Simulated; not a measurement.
BaF₂ (P6₃/mmc, No. 194, 6 atoms in the cell; start mp-8644; a measured phase of this formula has another space group) was calculated with dielectric-dependent PBEsol hybrid (plane waves, PAW).

Numerical settings: plane-wave cutoff 460 eV, 6×6×4 k mesh (along the axes of the cell as run), Fermi–Dirac smearing 0.01 eV, scalar-relativistic PAW data made under PBE.

Cell (relaxed with PBEsol):

```yaml
crystal:
  lattice:
    - [4.35747, 0.00000, 0.00000]
    - [-2.17874, 3.77368, 0.00000]
    - [0.00000, 0.00000, 5.99551]
  atoms:
    - { symbol: Ba, position: [0.33333, 0.66667, 0.25000] }
    - { symbol: Ba, position: [0.66667, 0.33333, 0.75000] }
    - { symbol: F, position: [0.00000, 0.00000, 0.50000] }
    - { symbol: F, position: [0.00000, 0.00000, 0.00000] }
    - { symbol: F, position: [0.66667, 0.33333, 0.25000] }
    - { symbol: F, position: [0.33333, 0.66667, 0.75000] }
```

Task: Give the computed band gap, smallest direct gap on the k points sampled and direct gap at Γ.

Result: 
* **band gap**: 10.04 eV (on the SCF k mesh)
* **smallest direct gap on the k points sampled**: 10.26 eV
* **direct gap at Γ**: 10.39 eV

Note: cell and atoms aren't relaxed at this level (pressure -0.9 GPa).

Spin–orbit coupling is not included.

Computed values are for the static lattice.

A start named mp-… is a Materials Project structure, which need not be a measured phase.
